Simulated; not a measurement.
Time series of an NVE run of MoS2 (2H layers), cell Mo32S64, begun in the crystal structure [in the run: it stayed crystalline; density 4.85 g/cm³, volume +3 % from the start crystal's; under uneven stress (diagonal components 1.4 GPa apart)]. Calculation: PBE + D3(BJ) (plane waves, PAW). Free energies are counted from the first row's. On the run's last frame a denser k-mesh moved the forces by 0.035 eV/Å rms, the static pressure by -0.32 GPa and the free energy by -13 meV/atom, which is about how far such values are converged.

```json
[
 {"t (fs)": "0.0", "F − F0 (eV)": "0.000", "E_kin (eV)": "17.738", "P (GPa)": "-0.27", "gap at the supercell's Γ (eV)": "0.64"},
 {"t (fs)": "18.0", "F − F0 (eV)": "-0.039", "E_kin (eV)": "17.780", "P (GPa)": "-1.09", "gap at the supercell's Γ (eV)": "0.63"},
 {"t (fs)": "36.0", "F − F0 (eV)": "-0.973", "E_kin (eV)": "18.711", "P (GPa)": "-1.41", "gap at the supercell's Γ (eV)": "0.68"},
 {"t (fs)": "54.0", "F − F0 (eV)": "0.860", "E_kin (eV)": "16.880", "P (GPa)": "-0.27", "gap at the supercell's Γ (eV)": "0.64"},
 {"t (fs)": "72.0", "F − F0 (eV)": "2.030", "E_kin (eV)": "15.710", "P (GPa)": "0.58", "gap at the supercell's Γ (eV)": "0.60"},
 {"t (fs)": "90.0", "F − F0 (eV)": "2.114", "E_kin (eV)": "15.627", "P (GPa)": "-0.09", "gap at the supercell's Γ (eV)": "0.59"},
 {"t (fs)": "108.0", "F − F0 (eV)": "0.960", "E_kin (eV)": "16.779", "P (GPa)": "-1.43", "gap at the supercell's Γ (eV)": "0.68"},
 {"t (fs)": "126.0", "F − F0 (eV)": "1.069", "E_kin (eV)": "16.672", "P (GPa)": "-0.65", "gap at the supercell's Γ (eV)": "0.63"},
 {"t (fs)": "144.0", "F − F0 (eV)": "0.076", "E_kin (eV)": "17.662", "P (GPa)": "0.61", "gap at the supercell's Γ (eV)": "0.51"},
 {"t (fs)": "162.0", "F − F0 (eV)": "0.153", "E_kin (eV)": "17.583", "P (GPa)": "0.12", "gap at the supercell's Γ (eV)": "0.60"},
 {"t (fs)": "180.0", "F − F0 (eV)": "2.136", "E_kin (eV)": "15.610", "P (GPa)": "-1.12", "gap at the supercell's Γ (eV)": "0.52"},
 {"t (fs)": "198.0", "F − F0 (eV)": "0.408", "E_kin (eV)": "17.328", "P (GPa)": "-1.42", "gap at the supercell's Γ (eV)": "0.50"},
 {"t (fs)": "216.0", "F − F0 (eV)": "1.309", "E_kin (eV)": "16.436", "P (GPa)": "0.42", "gap at the supercell's Γ (eV)": "0.65"},
 {"t (fs)": "234.0", "F − F0 (eV)": "-0.476", "E_kin (eV)": "18.208", "P (GPa)": "0.67", "gap at the supercell's Γ (eV)": "0.68"},
 {"t (fs)": "252.0", "F − F0 (eV)": "1.914", "E_kin (eV)": "15.828", "P (GPa)": "-0.12", "gap at the supercell's Γ (eV)": "0.60"},
 {"t (fs)": "270.0", "F − F0 (eV)": "2.594", "E_kin (eV)": "15.146", "P (GPa)": "-1.26", "gap at the supercell's Γ (eV)": "0.56"},
 {"t (fs)": "288.0", "F − F0 (eV)": "2.391", "E_kin (eV)": "15.352", "P (GPa)": "-0.75", "gap at the supercell's Γ (eV)": "0.64"},
 {"t (fs)": "306.0", "F − F0 (eV)": "-0.235", "E_kin (eV)": "17.970", "P (GPa)": "0.33", "gap at the supercell's Γ (eV)": "0.58"},
 {"t (fs)": "324.0", "F − F0 (eV)": "0.513", "E_kin (eV)": "17.229", "P (GPa)": "0.75", "gap at the supercell's Γ (eV)": "0.62"},
 {"t (fs)": "342.0", "F − F0 (eV)": "-0.249", "E_kin (eV)": "17.985", "P (GPa)": "-0.99", "gap at the supercell's Γ (eV)": "0.60"},
 {"t (fs)": "360.0", "F − F0 (eV)": "1.953", "E_kin (eV)": "15.790", "P (GPa)": "-1.57", "gap at the supercell's Γ (eV)": "0.58"},
 {"t (fs)": "378.0", "F − F0 (eV)": "2.521", "E_kin (eV)": "15.220", "P (GPa)": "-0.38", "gap at the supercell's Γ (eV)": "0.65"},
 {"t (fs)": "396.0", "F − F0 (eV)": "0.182", "E_kin (eV)": "17.551", "P (GPa)": "0.95", "gap at the supercell's Γ (eV)": "0.62"},
 {"t (fs)": "414.0", "F − F0 (eV)": "0.816", "E_kin (eV)": "16.926", "P (GPa)": "0.60", "gap at the supercell's Γ (eV)": "0.64"},
 {"t (fs)": "432.0", "F − F0 (eV)": "0.575", "E_kin (eV)": "17.164", "P (GPa)": "-1.48", "gap at the supercell's Γ (eV)": "0.68"},
 {"t (fs)": "450.0", "F − F0 (eV)": "0.557", "E_kin (eV)": "17.180", "P (GPa)": "-1.82", "gap at the supercell's Γ (eV)": "0.65"},
 {"t (fs)": "468.0", "F − F0 (eV)": "1.093", "E_kin (eV)": "16.647", "P (GPa)": "0.08", "gap at the supercell's Γ (eV)": "0.65"},
 {"t (fs)": "486.0", "F − F0 (eV)": "0.858", "E_kin (eV)": "16.879", "P (GPa)": "1.03", "gap at the supercell's Γ (eV)": "0.60"},
 {"t (fs)": "504.0", "F − F0 (eV)": "2.026", "E_kin (eV)": "15.715", "P (GPa)": "-0.01", "gap at the supercell's Γ (eV)": "0.61"},
 {"t (fs)": "522.0", "F − F0 (eV)": "1.311", "E_kin (eV)": "16.427", "P (GPa)": "-1.77", "gap at the supercell's Γ (eV)": "0.64"},
 {"t (fs)": "540.0", "F − F0 (eV)": "0.797", "E_kin (eV)": "16.942", "P (GPa)": "-1.23", "gap at the supercell's Γ (eV)": "0.68"},
 {"t (fs)": "558.0", "F − F0 (eV)": "0.325", "E_kin (eV)": "17.414", "P (GPa)": "0.45", "gap at the supercell's Γ (eV)": "0.65"},
 {"t (fs)": "576.0", "F − F0 (eV)": "-0.054", "E_kin (eV)": "17.790", "P (GPa)": "0.34", "gap at the supercell's Γ (eV)": "0.66"},
 {"t (fs)": "594.0", "F − F0 (eV)": "1.349", "E_kin (eV)": "16.392", "P (GPa)": "-0.87", "gap at the supercell's Γ (eV)": "0.58"},
 {"t (fs)": "612.0", "F − F0 (eV)": "1.554", "E_kin (eV)": "16.188", "P (GPa)": "-1.31", "gap at the supercell's Γ (eV)": "0.69"},
 {"t (fs)": "630.0", "F − F0 (eV)": "1.014", "E_kin (eV)": "16.724", "P (GPa)": "-0.31", "gap at the supercell's Γ (eV)": "0.63"},
 {"t (fs)": "648.0", "F − F0 (eV)": "0.156", "E_kin (eV)": "17.579", "P (GPa)": "0.17", "gap at the supercell's Γ (eV)": "0.61"},
 {"t (fs)": "666.0", "F − F0 (eV)": "1.917", "E_kin (eV)": "15.824", "P (GPa)": "-0.17", "gap at the supercell's Γ (eV)": "0.58"},
 {"t (fs)": "684.0", "F − F0 (eV)": "1.571", "E_kin (eV)": "16.170", "P (GPa)": "-0.92", "gap at the supercell's Γ (eV)": "0.54"},
 {"t (fs)": "702.0", "F − F0 (eV)": "-0.327", "E_kin (eV)": "18.064", "P (GPa)": "-0.74", "gap at the supercell's Γ (eV)": "0.68"},
 {"t (fs)": "720.0", "F − F0 (eV)": "0.716", "E_kin (eV)": "17.025", "P (GPa)": "0.10", "gap at the supercell's Γ (eV)": "0.72"},
 {"t (fs)": "738.0", "F − F0 (eV)": "0.455", "E_kin (eV)": "17.282", "P (GPa)": "-0.36", "gap at the supercell's Γ (eV)": "0.72"},
 {"t (fs)": "756.0", "F − F0 (eV)": "0.538", "E_kin (eV)": "17.198", "P (GPa)": "-0.78", "gap at the supercell's Γ (eV)": "0.54"},
 {"t (fs)": "774.0", "F − F0 (eV)": "2.230", "E_kin (eV)": "15.513", "P (GPa)": "-0.51", "gap at the supercell's Γ (eV)": "0.52"},
 {"t (fs)": "792.0", "F − F0 (eV)": "0.856", "E_kin (eV)": "16.881", "P (GPa)": "-0.84", "gap at the supercell's Γ (eV)": "0.68"},
 {"t (fs)": "810.0", "F − F0 (eV)": "0.462", "E_kin (eV)": "17.279", "P (GPa)": "-0.75", "gap at the supercell's Γ (eV)": "0.70"},
 {"t (fs)": "828.0", "F − F0 (eV)": "-0.636", "E_kin (eV)": "18.371", "P (GPa)": "-0.38", "gap at the supercell's Γ (eV)": "0.69"},
 {"t (fs)": "846.0", "F − F0 (eV)": "0.734", "E_kin (eV)": "17.007", "P (GPa)": "-0.06", "gap at the supercell's Γ (eV)": "0.58"},
 {"t (fs)": "864.0", "F − F0 (eV)": "0.603", "E_kin (eV)": "17.134", "P (GPa)": "-0.94", "gap at the supercell's Γ (eV)": "0.58"},
 {"t (fs)": "882.0", "F − F0 (eV)": "1.859", "E_kin (eV)": "15.883", "P (GPa)": "-1.08", "gap at the supercell's Γ (eV)": "0.59"},
 {"t (fs)": "900.0", "F − F0 (eV)": "1.685", "E_kin (eV)": "16.055", "P (GPa)": "-0.13", "gap at the supercell's Γ (eV)": "0.57"},
 {"t (fs)": "918.0", "F − F0 (eV)": "0.670", "E_kin (eV)": "17.067", "P (GPa)": "0.34", "gap at the supercell's Γ (eV)": "0.67"},
 {"t (fs)": "936.0", "F − F0 (eV)": "0.913", "E_kin (eV)": "16.826", "P (GPa)": "-0.23", "gap at the supercell's Γ (eV)": "0.56"},
 {"t (fs)": "954.0", "F − F0 (eV)": "-0.080", "E_kin (eV)": "17.817", "P (GPa)": "-1.22", "gap at the supercell's Γ (eV)": "0.69"},
 {"t (fs)": "972.0", "F − F0 (eV)": "1.233", "E_kin (eV)": "16.508", "P (GPa)": "-0.72", "gap at the supercell's Γ (eV)": "0.72"},
 {"t (fs)": "990.0", "F − F0 (eV)": "1.319", "E_kin (eV)": "16.422", "P (GPa)": "0.08", "gap at the supercell's Γ (eV)": "0.66"},
 {"t (fs)": "1008.0", "F − F0 (eV)": "0.546", "E_kin (eV)": "17.191", "P (GPa)": "0.41", "gap at the supercell's Γ (eV)": "0.62"},
 {"t (fs)": "1026.0", "F − F0 (eV)": "1.983", "E_kin (eV)": "15.758", "P (GPa)": "0.02", "gap at the supercell's Γ (eV)": "0.58"},
 {"t (fs)": "1044.0", "F − F0 (eV)": "0.831", "E_kin (eV)": "16.907", "P (GPa)": "-1.39", "gap at the supercell's Γ (eV)": "0.62"},
 {"t (fs)": "1062.0", "F − F0 (eV)": "0.488", "E_kin (eV)": "17.249", "P (GPa)": "-0.85", "gap at the supercell's Γ (eV)": "0.66"},
 {"t (fs)": "1080.0", "F − F0 (eV)": "2.176", "E_kin (eV)": "15.569", "P (GPa)": "0.95", "gap at the supercell's Γ (eV)": "0.62"},
 {"t (fs)": "1098.0", "F − F0 (eV)": "0.423", "E_kin (eV)": "17.310", "P (GPa)": "0.38", "gap at the supercell's Γ (eV)": "0.64"},
 {"t (fs)": "1116.0", "F − F0 (eV)": "0.848", "E_kin (eV)": "16.888", "P (GPa)": "-1.26", "gap at the supercell's Γ (eV)": "0.67"},
 {"t (fs)": "1134.0", "F − F0 (eV)": "2.030", "E_kin (eV)": "15.712", "P (GPa)": "-1.35", "gap at the supercell's Γ (eV)": "0.66"},
 {"t (fs)": "1152.0", "F − F0 (eV)": "1.361", "E_kin (eV)": "16.378", "P (GPa)": "0.34", "gap at the supercell's Γ (eV)": "0.64"},
 {"t (fs)": "1170.0", "F − F0 (eV)": "0.599", "E_kin (eV)": "17.142", "P (GPa)": "0.94", "gap at the supercell's Γ (eV)": "0.66"},
 {"t (fs)": "1188.0", "F − F0 (eV)": "-0.258", "E_kin (eV)": "17.991", "P (GPa)": "-0.81", "gap at the supercell's Γ (eV)": "0.72"},
 {"t (fs)": "1206.0", "F − F0 (eV)": "2.168", "E_kin (eV)": "15.579", "P (GPa)": "-1.47", "gap at the supercell's Γ (eV)": "0.64"},
 {"t (fs)": "1224.0", "F − F0 (eV)": "0.391", "E_kin (eV)": "17.344", "P (GPa)": "-0.84", "gap at the supercell's Γ (eV)": "0.49"},
 {"t (fs)": "1242.0", "F − F0 (eV)": "0.838", "E_kin (eV)": "16.902", "P (GPa)": "0.54", "gap at the supercell's Γ (eV)": "0.45"},
 {"t (fs)": "1260.0", "F − F0 (eV)": "0.731", "E_kin (eV)": "17.009", "P (GPa)": "0.06", "gap at the supercell's Γ (eV)": "0.58"},
 {"t (fs)": "1278.0", "F − F0 (eV)": "-0.230", "E_kin (eV)": "17.965", "P (GPa)": "-1.71", "gap at the supercell's Γ (eV)": "0.73"},
 {"t (fs)": "1296.0", "F − F0 (eV)": "1.053", "E_kin (eV)": "16.691", "P (GPa)": "-1.45", "gap at the supercell's Γ (eV)": "0.73"}
]
```

Problem. Estimate the mean temperature and pressure of the run and judge its energy conservation.

Solution. With 3N − 3 = 285 degrees of freedom, T = 2⟨E_kin⟩/((3N − 3)k_B) = 1370 ± 5 K over all steps; mean pressure -0.43 ± 0.03 GPa; F + E_kin drifts by -0.01 meV/atom per ps, negligible against the mean kinetic energy. The gap at the supercell's Γ point averages 0.63 eV.
